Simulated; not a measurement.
Consider the following.

End structure of CO on the 1x1 (10-10) surface of wurtzite ZnO (cut with top plane O + Zn), one in a 2x1 cell, started at the site 'top O':

```
CELL_PARAMETERS angstrom
      6.55898     0.00000     0.00000
      0.00000     5.29379     0.00000
      0.00000     0.00000    28.50000
ATOMIC_POSITIONS crystal
  O  0.25000 0.37743 0.33452
  O  0.75000 0.37743 0.33452
  Zn 0.25000 0.03125 0.34633
  Zn 0.75000 0.03125 0.34633
  O  0.00000 0.87215 0.36753
  O  0.50000 0.87215 0.36753
  Zn 0.00000 0.49479 0.36289
  Zn 0.50000 0.49479 0.36289
  O  0.00000 0.37176 0.43285
  O  0.50000 0.37176 0.43285
  Zn 0.00000 0.99599 0.43628
  Zn 0.50000 0.99599 0.43628
  O  0.25000 0.87015 0.46746
  O  0.75000 0.87015 0.46746
  Zn 0.25000 0.49048 0.46515
  Zn 0.75000 0.49048 0.46515
  O  0.25000 0.37001 0.53162
  O  0.75000 0.37200 0.53212
  Zn 0.25000 0.99287 0.53388
  Zn 0.75000 0.99427 0.53392
  O  0.00014 0.87252 0.56555
  O  0.49986 0.87252 0.56555
  Zn 0.00229 0.49697 0.56274
  Zn 0.49771 0.49697 0.56274
  O  0.00227 0.37336 0.63024
  O  0.49773 0.37336 0.63024
  Zn 0.00052 0.99378 0.63383
  Zn 0.49948 0.99378 0.63383
  O  0.25000 0.87527 0.66405
  O  0.75000 0.87698 0.66310
  Zn 0.25000 0.51598 0.66040
  Zn 0.75000 0.53144 0.64919
  C  0.25000 0.26716 0.72137
  O  0.25000 0.17780 0.75756
```

Set-up: 34 atoms, 9.4 Å thick at the start under the adsorbate (thin: gaps and levels are the slab's own); mesh 3x4x1; 0.01 eV smearing; dipole correction on; 16 atoms held, the rest relaxed; start symmetry kept, larger cells not searched; no spin, no spin-orbit, no U. At the end it is bonded to Zn. In D3-corrected PBE it is, or lies within 0.03 eV of, the lowest of the starts that converged.

A negative adsorption energy means that the adsorbate is more stable on the surface than in its reference.

Question: Give the change of the step from the bottom to the top vacuum level, against the clean slab at the level PBE with D3(BJ) dispersion.

Answer: -0.82 eV

Question: Predict the adsorption energy against CO(g) from PBE with D3(BJ) dispersion.

Answer: -0.51 eV
